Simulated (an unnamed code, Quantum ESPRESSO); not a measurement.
A Quantum ESPRESSO input for a self-consistent single point of ScAu4 (I4/m, 5 atoms in the cell) (DFT, LDA (PZ), plane waves, GBRV 1.5 ultrasoft (LDA) pseudopotentials):

```fortran
&CONTROL
    calculation = 'scf'
    prefix = 'scau4'
    outdir = './tmp/'
    pseudo_dir = './'
    tprnfor = .true.
    tstress = .true.
/
&SYSTEM
    ibrav = 7
    celldm(1) = 12.117864995
    celldm(3) = 0.61517898329
    nat = 5
    ntyp = 2
    ecutwfc = 50
    ecutrho = 400
    occupations = 'smearing'
    smearing = 'gauss'
    degauss = 0.019992
/
&ELECTRONS
    conv_thr = 1.0d-10
    mixing_beta = 0.3
/
ATOMIC_SPECIES
Sc    44.9559  sc_lda_v1.uspp.F.UPF
Au   196.9666  au_lda_v1.uspp.F.UPF
ATOMIC_POSITIONS {bohr}
Sc    0.000000000    0.000000000    0.000000000
Au   -3.601187119    1.240263482    3.727327934
Au   -2.457745378    4.818669015    0.000000000
Au   -7.299195980    2.457745378    0.000000000
Au    1.240263482    3.601187119    3.727327934
K_POINTS {automatic}
6 6 6  0 0 0
```

### Question
Give the unnamed-code input for the same structure, mesh, smearing and functional.

### Answer
This is the input that was run; spellings and numerical settings could be chosen otherwise.

Unnamed-code input:
```yaml
# ScAu4
crystal:
  lattice:
    - [-3.20624900, 3.20624900, 1.97241700]
    - [3.20624900, -3.20624900, 1.97241700]
    - [3.20624900, 3.20624900, -1.97241700]
  atoms:
    - { symbol: Sc, position: [0.00000000, 0.00000000, 0.00000000] }
    - { symbol: Au, position: [0.79718000, 0.60235000, 0.39953000] }
    - { symbol: Au, position: [0.20282000, 0.39765000, 0.60047000] }
    - { symbol: Au, position: [0.60235000, 0.20282000, 0.80517000] }
    - { symbol: Au, position: [0.39765000, 0.79718000, 0.19483000] }
basis:
  ecutwfc: 420.0
kpoints:
  mp_grid:
    grid: [6, 6, 6]
hamiltonian:
  xc: lda
  pseudopotentials:
    paw: { folder: ./paw }
    kind: paw
scf:
  occupations:
    method: gaussian
    width: 0.272
output:
  forces: true
  eigenvalues: true
  stress: true
```

Basis, cutoffs, solver keys and any potentials are the target program's own. This input uses DFT, LDA (PW92), plane waves, PAW files made with PBE. LDA parametrisations can differ slightly between programs.

The starting cell comes from a database of computed structures (which also holds hypothetical and non-ambient phases and stackings), without a prior relaxation at this level. Its lattice was rescaled by a random factor within 2.5 % of one. For this run, on top of that: lattice scaled by 0.98.
